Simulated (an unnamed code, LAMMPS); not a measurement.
## Σ99 (771) [1-10] symmetric tilt, annealed from start 1, in Ge (diamond structure)

Cell 40.53 × 16.29 × 27.35 Å, Ge736, 736 atoms. Prepared with Tersoff's 1989 multicomponent potential (SiCGe.tersoff) run with LAMMPS: 40 ps at 1300 K, cooling over 40 ps and minimisation with the cell free along the normal, at the potential's lattice parameter; then scaled to the PBE one. 

That structure was relaxed on with PBE, support functions at accuracy medium on the grid of 370 eV (unnamed code). Basis: localised support functions (accuracy medium) on a full density matrix. k-points: zone centre alone; occupations: Fermi-Dirac, 0.020 eV; spin polarisation not allowed. No spin-orbit coupling.

Question: What does DFT change in the classical structure?

Answer: The energy falls by 7.2 meV an atom over 8 steps; atoms move by 0.098 Å root mean square, 0.66 Å at most.
| quantity | classical minimum | after DFT steps |
|---|---|---|
| 3-fold atoms (%) | 1.1 | 0.0 |
| 4-fold atoms (%) | 98.9 | 100.0 |
| spread of bond angles (°) | 8.4 | 8.7 |
| energy over the crystal(s), each by its own level (eV/atom) | 0.149 | 0.073 |
